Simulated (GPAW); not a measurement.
Relaxation of cell and atoms of Fe (Im-3m, 1 atom in the cell) at several settings

```xyz
1
Lattice="-1.4204 1.4204 1.4204 1.4204 -1.4204 1.4204 1.4204 1.4204 -1.4204" Properties=species:S:1:pos:R:3 pbc="T T T"
Fe     0.0000     0.0000     0.0000
```
Moments meant for the start (each program seeds them in its own way; μB, in the order of the atoms Fe): 4.0.

Base: PBE, GPAW PAW datasets PBE (gpaw-data 1.0.1) run with GPAW. Its settings: spinpol = true; mode = pw; ecut = 800 eV; xc = PBE; kpts = 13 13 13; mesh shift (steps) = 0 0 0; occupations.name = methfessel-paxton; occupations.width = 0.136 eV; occupations.order = 1; nbands = -5; convergence.density = 1e-05 e/electron; convergence.energy = 1e-05 eV/electron; symmetry.symmorphic = false; symmetry.tolerance = 0.0005; maxiter = 100. Starting volume 11.46 Å³ per atom.

Each line gives the change from the base single point and the result:

- xc: PBE → revPBE; optimizer: default → LBFGS; fmax: default → 0.02 eV/Å; potentials: GPAW PAW datasets revPBE (gpaw-data 1.0.1) [DFT revPBE, plane waves, GPAW PAW datasets revPBE (gpaw-data 1.0.1)]: pressure 0.14 GPa; final cell a = b = c = 2.475 Å, α = β = γ = 109.47°; final volume per atom 11.67 Å³; relaxation steps 2.
- ecut: 800 eV → 1120 eV; optimizer: default → LBFGS; fmax: default → 0.02 eV/Å: pressure -0.19 GPa; final cell a = b = c = 2.459 Å, α = β = γ = 109.47°; final volume per atom 11.45 Å³; relaxation steps 1; free energy against the base single point -8.8 meV/atom (nearly all from the higher cutoff, not from the relaxation).
- optimizer: default → LBFGS; fmax: default → 0.02 eV/Å; scalar_pressure: default → -2 GPa: pressure -2.00 GPa; final cell a = b = c = 2.4634 Å, α = β = γ = 109.47°; final volume per atom 11.51 Å³; relaxation steps 2; free energy against the base single point 0.2 meV/atom.

The starting cell comes from a database of computed structures (which also holds hypothetical and non-ambient phases and stackings), without a prior relaxation at this level. Its lattice was rescaled by a random factor within 2.5 % of one. With one magnetic atom in the cell only a parallel order is possible. The pressure isn't converged at 800 eV: the base single point has -1.23 GPa at the starting volume, where the run at 1120 eV ends at -0.19 GPa at nearly the same volume. Volumes at the two cutoffs therefore don't give the compressibility.
